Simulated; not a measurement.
## Response to strain in CsPbCl3

Consider CsPbCl$_{3}$ in the cubic perovskite structure (space group Pm-3m, No. 221).

```xyz
5
Lattice="5.7356 0.0000 0.0000 0.0000 5.7356 0.0000 0.0000 0.0000 5.7356" Properties=species:S:1:pos:R:3 pbc="T T T"
Cs     0.0000     0.0000     0.0000
Pb     2.8678     2.8678     2.8678
Cl     2.8678     0.0000     2.8678
Cl     0.0000     2.8678     2.8678
Cl     2.8678     2.8678     0.0000
```

Cartesian axes are those of the cell as printed.

Strains are applied to the cell and any free atomic positions relax; under biaxial strain the out-of-plane vector relaxes too.

Method: PBE (plane waves to 420 eV, PAW, no SOC).

Notes on the quantities. energy relative to the base: free energy F.

| biaxial strain, plane normal [001], relaxed out of plane (%) | energy relative to the base (meV/atom) |
|---|---|
| 0 | 0.0 |
| 0.6 | ? |
| 1.2 | 1.8 |
| 1.8 | 3.9 |
| 2.4 | 6.8 |
| 3 | 10.4 |

Q: Fit ΔE = Aε² + Bε³ (ε in %) to the rows shown and predict the withheld row.

A: Least squares on the printed values gives A = 1.29 and B = -0.044 meV/atom (largest residual 0.0 meV/atom); this predicts 0.5 meV/atom, and the run gives 0.5 meV/atom, in agreement.

No phonon test of stability was made. Many cubic perovskites are stable only at high temperature; tilts and polar distortions were not tested. This is not the structure that CsPbCl3 has at room temperature and ambient pressure.

The program is an electronic-structure code.
